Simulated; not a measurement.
The parent structure is MoS$_{2}$ (space group P6_3/mmc, No. 194; a = 3.109 Å, c = 11.709 Å; layered, stacked along the Cartesian z axis).

Structures relaxed with PBEsol-D3(BJ)/PAW, no spin-orbit coupling.

Base:

Simulated powder pattern, Cu Kα1, λ = 1.54056 Å (kinematic, ideal powder, no thermal factors, no anomalous dispersion; the 14 strongest lines at most, above 2 %, up to 2θ = 90°):

```
2θ (°)  I/Imax (%)    hkl
------  ----------  -----
15.12          100  (002)
33.25           35  (100)
34.14           21  (101)
36.71           16  (102)
40.68          100  (103)
46.50          9.2  (006)
51.69           36  (105)
58.35          6.8  (106)
59.41           24  (110)
61.69           14  (112)
63.51          6.1  (008)
74.49           16  (203)
78.62           11  (116)
82.60          9.1  (205)
```

Now apply this change: a negative pressure, −2 GPa.

Task: Where do the lines fall after the change?

Result: 
Simulated powder pattern, Cu Kα1, λ = 1.54056 Å (kinematic, ideal powder, no thermal factors, no anomalous dispersion; the 14 strongest lines at most, above 2 %, up to 2θ = 90°):

```csv
2θ (°),I/Imax (%),hkl
14.76,100,(002)
33.05,32,(100)
33.91,18,(101)
36.38,16,(102)
40.19,89,(103)
45.33,7.8,(006)
50.81,37,(105)
59.04,22,(110)
61.22,13,(112)
61.84,6.1,(008)
71.93,5.8,(108)
73.84,14,(203)
77.44,9.2,(116)
81.58,9.1,(205)
```

The indices refer to the base's conventional cell; one index is shown for lines that coincide.

Load acts through the strain it causes; cell and atoms are relaxed under it. No phonon test of stability was made.
